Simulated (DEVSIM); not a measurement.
System: abrupt In0.49Ga0.51P n-p junction, at 250 K.

```tsv
layer (left to right)	material	thickness (μm)	Nd (cm⁻³)	Na (cm⁻³)	τn (s)	τp (s)
1	In0.49Ga0.51P	44.0	7.4e16	-	1.2e-8	1.2e-8
2	In0.49Ga0.51P	32.0	-	3.1e15	1.2e-8	1.2e-8
```

Left contact: ohmic. Right contact: ohmic. Voltage is applied to the left contact. Recombination: SRH at mid-gap, radiative. Mobility is constant in doping. Where it depends on doping, it is μmin + (μ − μmin)/(1 + (N/Nref)^α).

This is a model device: material constants are rounded textbook-type values typed into the input, and sizes, dopings and lifetimes were drawn at random. Values at 300 K; Nc and Nv go as T^1.5, mobilities as T to minus their exponent, the gap by Varshni's rule with the affinity fixed. The table also holds parameters that only a changed run uses.

| parameter | In0.49Ga0.51P |
|---|---|
| gap (eV) | 1.89 |
| affinity (eV) | 4 |
| permittivity | 11.8 |
| Nc (cm⁻³) | 9e17 |
| Nv (cm⁻³) | 1.3e19 |
| μn (cm²/Vs) | 1500 |
| μp (cm²/Vs) | 80 |
| μn,min | 400 |
| μp,min | 15 |
| Nref,n | 2e16 |
| Nref,p | 1.5e17 |
| αn | 0.7 |
| αp | 0.8 |
| T exponent of μn | 1.66 |
| T exponent of μp | 2 |
| B (cm³/s) | 1e-10 |
| Cn (cm⁶/s) | 3e-30 |
| Cp (cm⁶/s) | 3e-30 |
| Varshni α (eV/K) | 0.0005 |
| Varshni β (K) | 250 |

DEVSIM, 1D drift-diffusion, Boltzmann statistics, complete ionisation; no tunnelling, impact ionisation, image-force lowering or self-heating.

Base results: dark forward voltage at 1 A/cm² (V) 1.587; largest field in the device at zero bias (V/cm) 39000; potential step across the device at zero bias (V) 1.688.

Task: What follows from this one change: doping Nd of layer 1 7.4e+16 → 2.2e+17 cm^-3?

Result: dark forward voltage at 1 A/cm² little changed (1.587 V); largest field in the device at zero bias 39000 → 42000 V/cm; potential step across the device at zero bias 1.688 → 1.711 V.

Task: What follows from this one change: doping-dependent mobility in place of the constant one?

Result: dark forward voltage at 1 A/cm² 1.587 → 1.592 V; largest field in the device at zero bias little changed (39000 V/cm); potential step across the device at zero bias little changed (1.688 V).
